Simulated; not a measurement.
ZnTe (F-43m) under hydrostatic pressure: hole conductivity mass by r2SCAN with spin-orbit coupling, rigid bands (plane waves, PAW). The unloaded cell, whose axes the loads refer to:

```cif
data_TeZn
_chemical_formula_sum 'Zn1 Te1'
_space_group_name_H-M_alt 'P 1'
_space_group_IT_number 1
_cell_length_a 4.32292
_cell_length_b 4.32292
_cell_length_c 4.32292
_cell_angle_alpha 60.000
_cell_angle_beta 60.000
_cell_angle_gamma 60.000
loop_
_space_group_symop_operation_xyz
  'x, y, z'
loop_
_atom_site_label
_atom_site_type_symbol
_atom_site_fract_x
_atom_site_fract_y
_atom_site_fract_z
_atom_site_occupancy
Zn1 Zn 0.50000 0.50000 0.50000 1
Te1 Te 0.25000 0.25000 0.25000 1
```

| hydrostatic pressure (GPa) | volume per atom (Å³) | hole conductivity mass (mₑ) |
|---|---|---|
| -2 | 29.86 | ? |
| 0 | 28.56 | 0.480 |
| 2 | 27.53 | 0.453 |
| 5 | 26.28 | 0.421 |
| 10 | 24.71 | 0.384 |

Fit a straight line to ln(hole conductivity mass) against the load over the rows given, and predict the row at -2 GPa.

The means are x̄ = 4.250 GPa and ȳ = -0.8370; Σ(x − x̄)(y − ȳ) = -1.251 and Σ(x − x̄)² = 56.75, so the slope is -2.20 % per GPa, and the rows given lie within 1.2 % of the line. At -2 GPa the line gives 0.497 mₑ; the calculation gives 0.515 mₑ, 3.5 % from it, so the trend bends or changes character over this range.

Masses are for dilute carriers at 300 K, harmonic means over directions unless an axis is named. Stresses and pressures are the targets of the relaxation. The structure type is held at every load. Geometry: cell and atoms relaxed with r2SCAN.
